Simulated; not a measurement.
What biaxial strain −0.38 %, plane normal [001], relaxed out of plane does to P

Base system: P in the black-P type structure (space group Cmce, No. 64; a = 3.3499 Å, b = 9.8982 Å, c = 3.8267 Å; layered, stacked along the Cartesian y axis). Axes: x, y, z lie along a, b, c of the conventional cell.

Now apply this change: biaxial strain −0.38 %, plane normal [001], relaxed out of plane (Cartesian); in-plane vectors clamped, the third vector and the atoms free.

Computed with PBEsol-D3(BJ) (PAW; 420 eV plane waves; no spin-orbit coupling). k-mesh 15×15×12 (Γ-centred); smearing 0.05 eV (Fermi–Dirac).

Volume per atom: 15.80 Å³ (base 15.86 Å³)
Space group: Cmce (No. 64) (base Cmce (No. 64))
Shortest interatomic distance: 2.232 Å (base 2.234 Å)
Band gap: zero (base zero)
Out-of-plane strain: +0.37 % (rough)
Mean in-plane stress (compression positive): +0.5 GPa (rough)

Final structure (turned so that z lies along the plane normal):

```xyz
4
Lattice="3.3372 0.0000 0.0000 1.6686 4.9303 0.0000 0.0000 0.0000 3.8409" Properties=species:S:1:pos:R:3 pbc="T T T"
P      3.3372     1.0993     0.2193
P      1.6686     3.8310     3.6216
P      1.6686     1.0993     1.7012
P      3.3372     3.8310     2.1397
```

PBEsol-D3(BJ) contracts black phosphorus far too much, mainly along c (3.83 Å, from a starting cell with 4.38 Å), and makes it a metal. The real material is a semiconductor at ambient pressure, so these results describe the over-contracted metallic state.

Without a gap, meshes like the base's 15×15×12 leave anisotropic stresses uncertain by several tenths of a GPa, and small strain energies with them. Stability against distortions was not tested.
